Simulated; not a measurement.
Start from LiNbO$_{3}$ (space group R3c, No. 161).

```xyz
10
Lattice="2.5949 1.4982 4.6719 -2.5949 1.4982 4.6719 0.0000 -2.9963 4.6719" Properties=species:S:1:pos:R:3 pbc="T T T"
Li     0.0000     0.0000     9.8478
Li     0.0000     0.0000     2.8400
Nb     0.0000     0.0000    13.7893
Nb     0.0000     0.0000     6.7815
O     -0.6421     1.4586     8.2375
O      1.5842    -0.1732     8.2375
O     -0.9421    -1.2854     8.2375
O      1.0107     1.3250     5.9016
O      0.6421    -1.5378     5.9016
O     -1.6528     0.2128     5.9016
```

Cartesian axes are those of the cell as printed.

(Cell as relaxed with PBE.)

Levels (PAW): PBE (420 eV, without spin-orbit coupling); r2SCAN (500 eV, no spin-orbit coupling).

Each level relaxes its own structure.

```tsv
base	PBE	r2SCAN
volume per atom	10.90 Å³	10.58 Å³
lattice parameter a	5.190 Å	5.137 Å
```

It is then changed as follows: uniaxial stress, 1 GPa compression along x, with the cell and atoms free to relax against it.

| quantity | PBE | r2SCAN |
|---|---|---|
| shortest interatomic distance | 1.878 Å | 1.874 Å |
| energy relative to the base (free energy F) | +0.2 meV/atom | +0.2 meV/atom |

PBE's shortest interatomic distance lies 0.004 Å above r2SCAN's (0.2 %); the two agree on the energy relative to the base. Neither level is exact; r2SCAN is the comparison here, not a measurement.

Load acts through the strain it causes; cell and atoms are relaxed under it. Beyond what the load breaks, stability against distortions was not tested.
